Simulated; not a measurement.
Start of a relaxation of (ZnS)6/(CdS)6 wurtzite (0001) superlattice on CdS +3.0% (ZnS held in this type, which need not be the stable form):

```
CELL_PARAMETERS angstrom
      4.32218     0.00000     0.00000
     -2.16109     3.74312     0.00000
      0.00000     0.00000    37.28769
ATOMIC_POSITIONS crystal
  Zn 0.33333 0.66667 0.00000
  S  0.33333 0.66667 0.05792
  Zn 0.66667 0.33333 0.07702
  S  0.66667 0.33333 0.13493
  Zn 0.33333 0.66667 0.15403
  S  0.33333 0.66667 0.21195
  Zn 0.66667 0.33333 0.23105
  S  0.66667 0.33333 0.28897
  Zn 0.33333 0.66667 0.30807
  S  0.33333 0.66667 0.36599
  Zn 0.66667 0.33333 0.38509
  S  0.66667 0.33333 0.44300
  Cd 0.33333 0.66667 0.46524
  S  0.33333 0.66667 0.53265
  Cd 0.66667 0.33333 0.55489
  S  0.66667 0.33333 0.62230
  Cd 0.33333 0.66667 0.64453
  S  0.33333 0.66667 0.71195
  Cd 0.66667 0.33333 0.73418
  S  0.66667 0.33333 0.80160
  Cd 0.33333 0.66667 0.82383
  S  0.33333 0.66667 0.89125
  Cd 0.66667 0.33333 0.91348
  S  0.66667 0.33333 0.98090
```

All values below come from PBE (plane waves to 420 eV, PAW). No spin–orbit coupling. Its k-point mesh 6×6×1, Fermi–Dirac width 0.01 eV.

Held fixed: cell quantities a, b, angles; free forces relaxed under 0.02 eV/Å.

**Question.** What does it relax into, and how much energy is released?

**Answer.** The energy falls by 0.812 eV, and the end has space group P3m1, which the start had and the run cannot lower.

```
CELL_PARAMETERS angstrom
      4.32218     0.00000     0.00000
     -2.16109     3.74312     0.00000
      0.00000     0.00000    37.61694
ATOMIC_POSITIONS crystal
  Zn 0.33333 0.66667 0.99486
  S  0.33333 0.66667 0.05738
  Zn 0.66667 0.33333 0.07270
  S  0.66667 0.33333 0.13538
  Zn 0.33333 0.66667 0.15086
  S  0.33333 0.66667 0.21352
  Zn 0.66667 0.33333 0.22898
  S  0.66667 0.33333 0.29164
  Zn 0.33333 0.66667 0.30711
  S  0.33333 0.66667 0.36975
  Zn 0.66667 0.33333 0.38517
  S  0.66667 0.33333 0.44781
  Cd 0.33333 0.66667 0.46763
  S  0.33333 0.66667 0.53605
  Cd 0.66667 0.33333 0.55630
  S  0.66667 0.33333 0.62465
  Cd 0.33333 0.66667 0.64485
  S  0.33333 0.66667 0.71320
  Cd 0.66667 0.33333 0.73339
  S  0.66667 0.33333 0.80174
  Cd 0.33333 0.66667 0.82193
  S  0.33333 0.66667 0.89030
  Cd 0.66667 0.33333 0.91056
  S  0.66667 0.33333 0.97907
```
